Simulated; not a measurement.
# Bader charge of Ge (e)

Cell A: Ge (diamond, Fd-3m), 2 atoms in the cell, k-point mesh 10×10×10 on the run's own vectors. Conventional cell: a = b = c = 5.7620 Å, α = β = γ = 90.00°.

Cell B: GeO2 (rutile, P4₂/mnm), 6 atoms in the cell, k-point mesh 12×8×8 on the run's own vectors. Conventional cell: a = 4.488 Å, b = 4.488 Å, c = 2.905 Å, α = 90.00°, β = 90.00°, γ = 90.00°.

All numbers come from an electronic-structure code, plane waves with PAW, its PAW set soft_1, cutoff 420 eV, 500 eV for r2SCAN. The structures are at rest with PBE; other levels are single points on them. Neutral cells; Fermi-Dirac smearing of at most 0.05 eV in the solids, energies taken to zero width. The lattices are those relaxed with PBE, so at other levels the solids can be strained, which adds to the spread. The structures are the rest points that the relaxations reached, not proven lowest. A dispersion term ran beside these levels; it doesn't touch the electrons. Electrons of density maxima off the nuclei are shared among the atoms. Mean over the atoms, with the range where they differ; positive means electrons lost.

```csv
cell,PBE,r2SCAN
A,0.00,0.00
B,2.45,[?]
```

Q: Complete the blanks.

A: 
- B, r2SCAN: 2.56
